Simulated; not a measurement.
**wurtzite GaN (P6_3mc) under biaxial stress in the basal plane**

Cell and atoms are relaxed with PBEsol to each stress (compression positive); bands and masses by PBEsol with spin-orbit coupling, rigid bands (plane waves, PAW). Strains are changes of length against the unloaded cell.

Space group P6₃mc (No. 186); a = b = 3.1826 Å, c = 5.1855 Å, α = β = 90.00°, γ = 120.00°

| atom | site | symmetry | x | y | z |
|---|---|---|---|---|---|
| Ga | 2b | 3m. | 0.6667 | 0.3333 | 0.4992 |
| N | 2b | 3m. | 0.3333 | 0.6667 | 0.3758 |

```
stress (GPa)  strain c (%)  strain basal x (%)  gap (eV)  mₑ* c  mₑ* basal x  mₕ* c  mₕ* basal x
------------  ------------  ------------------  --------  -----  -----------  -----  -----------
-2.00                -0.23                0.48     1.847  0.166        0.182   1.43         1.62
-1.00                -0.11                0.24     1.863  0.167        0.184   1.63         1.54
0                        0                   0     1.875  0.167        0.186   1.78         1.44
1.00                  0.11               -0.23     1.884  0.168        0.188   1.88         1.35
2.00                  0.22               -0.46     1.894  0.168        0.190   1.95         1.28
```

c is the normal of the loaded plane; basal y strains as basal x. Masses are conductivity masses at 300 K in electron masses.

Task: From the two loads next to zero, find the biaxial modulus and the ratio of out-of-plane to in-plane strain.

Result: Between -1.00 and 1.00 GPa the strain along basal x changes by -0.47 % and that along c by 0.22 %. The modulus is 2.00/0.0047 = 430 GPa and the ratio of the strains 0.47 (PBEsol, atoms relaxed).

Task: How fast does the gap move on either side of zero load?

Result: Under tension, (1.847 − 1.875) eV over -2.00 GPa = 14 meV/GPa, or about -5.8 eV per unit strain; under compression, (1.894 − 1.875) eV over 2.00 GPa = 9 meV/GPa, or about -4.1 eV per unit strain. The two slopes part by 5 meV/GPa; gaps are resolved to about 0.01 eV, which allows 10 meV/GPa, so these rows don't tell them apart.

Masses are those of dilute carriers in rigid bands with one relaxation time, without polarons. Third decimals of gaps are kept for the arithmetic. Every relaxation keeps the wurtzite phase (space group P6_3mc under this load), so a transition, a distortion that breaks the symmetry or fracture can't show.
